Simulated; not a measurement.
**By hand: energy of one form of PbS over another**

Consider the energy of one form of PbS over another. The value is E(A) − E(B), in meV per atom.

A: PbS (zinc blende, F-43m), 2 atoms in the cell; this is a structure built by hand that this text hasn't matched to a measured one.
```xyz
2
Lattice="0.0000 3.3238 3.3238 3.3238 0.0000 3.3238 3.3238 3.3238 0.0000" Properties=species:S:1:pos:R:3 pbc="T T T"
Pb     0.0000     0.0000     0.0000
S      1.6619     1.6619     1.6619
```

B: PbS (rock salt, Fm-3m), 2 atoms in the cell. Conventional cell: a = 6.0089 Å, b = 6.0089 Å, c = 6.0089 Å, α = 90.00°, β = 90.00°, γ = 90.00°.

The program with PAW potentials; structures come from PBE relaxations, nuclei static, no net charge. The program runs with its PAW set soft_1. Other levels take these structures. The lattices are those relaxed with PBE, so at other levels the solids can be strained, which adds to the spread. A dispersion term (D3(BJ), or D4 for r2SCAN) was computed beside these levels and is taken off wherever the name lacks it. The runs are scalar-relativistic, without spin-orbit coupling. No phonons were computed, so the higher form may be unstable once its symmetry is let go.

Total energies of the cells in eV, at zero smearing width. They compare only within one column; the weights balance every element.

```csv
cell,atoms,weight,PBE,PBE+D3(BJ)
A: PbS (zinc blende),2,+1,-12811.62926,-12812.13477
B: PbS (rock salt),2,−1,-12811.99051,-12812.65836
```

PBE: (-12811.62926) − (-12811.99051) = 0.361 eV; dividing by 2 atoms gives 181 meV/atom.

PBE+D3(BJ): (-12812.13477) − (-12812.65836) = 0.524 eV; dividing by 2 atoms gives 262 meV/atom.

What follows from the PBE value: Against the thermal energy at 300 K, k_BT = 25.9 meV, the difference of 180.6 meV per atom is 7.0 k_BT. To turn the order at 1000 K, where k_BT = 86.2 meV, the higher one would need 2.1 k_B per atom more entropy.
